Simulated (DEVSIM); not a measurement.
Device: TiN/AlN/SiO2/p-Si capacitor, at 300 K.

```
layer (left to right)  material  thickness (nm)  Na (cm⁻³)
---------------------  --------  --------------  ---------
1                           AlN            2.50          -
2                          SiO2           0.790          -
3                            Si             490     1.4e18
```

Metal gate on the left, work function 4.7 eV. Fixed charge at the semiconductor interface -8e10 cm⁻² (in units of +e); interface traps 3.6e11 cm⁻² eV⁻¹, uniform in energy, neutral level at 0.3 of the gap above the valence band.

This is a model device: material constants are rounded textbook-type values typed into the input, and sizes, dopings and lifetimes were drawn at random. Values at 300 K.

```tsv
parameter	AlN	SiO2	Si
gap (eV)	6.1	9	1.124
affinity (eV)	1.9	0.9	4.05
permittivity	8.5	3.9	11.7
Nc (cm⁻³)	-	-	2.86e19
Nv (cm⁻³)	-	-	3.1e19
```

DEVSIM, 1D Poisson equation in equilibrium, Boltzmann statistics, complete ionisation; no quantum confinement or tunnelling. Metal contacts follow the ideal Schottky-Mott rule: no Fermi-level pinning, no interface dipoles.

The interface trap density was swept, all else fixed.

| interface trap density (cm^-2 eV^-1) | minimum of the low-frequency capacitance (μF/cm²) | flat-band voltage (V) | threshold voltage (band bending 2φF) (V) |
|---|---|---|---|
| 0 | 0.313 | -0.39 | 0.95 |
| 1e10 | 0.315 | -0.39 | 0.95 |
| 1e11 | 0.325 | -0.39 | 0.96 |
| 3e11 | 0.347 | -0.39 | 0.97 |
| 3.6e11 | 0.353 | -0.40 | 0.98 |
| 1e12 | 0.415 | -0.41 | 1.02 |
| 2e12 | ? | -0.43 | ? |

Q: Complete the blanks.

A: 
- 2e12, minimum of the low-frequency capacitance (μF/cm²): 0.503
- 2e12, threshold voltage (band bending 2φF) (V): 1.08
